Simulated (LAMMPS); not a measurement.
Symmetric tilt boundaries about [1-10] in C (diamond structure) at 0 K, each the lowest of many starting structures.

All values are model results, not measurements: classical force field (static), pair style tersoff, file SiC_Erhart-Albe.tersoff; code LAMMPS.

```json
[
 {"rotation (°)": "20.0", "energy": "4.14 J/m²", "Σ": "33", "excess volume": "0.40 Å", "plane": "(118)"},
 {"rotation (°)": "70.5", "energy": "4.45 J/m²", "Σ": "3", "excess volume": "0.14 Å", "plane": "(112)"},
 {"rotation (°)": "109", "energy": "0.000 J/m²", "Σ": "3", "excess volume": "0.03 Å", "plane": "(111)"},
 {"rotation (°)": "121", "energy": "3.87 J/m²", "Σ": "33", "excess volume": "1.26 Å", "plane": "(554)"}
]
```

Caution (rows 20.0; 121): the lowest energy was reached by under three starts, so a lower structure may have been missed.

The (111) boundary is the coherent twin, in which every atom keeps its four nearest neighbours at the bulk distances and angles. This force field sees no further than those neighbours, so it gives the twin no energy, whereas the real one has a small positive energy. The twin's excess volume of 0.03 Å is numerical residue and should be read as zero.
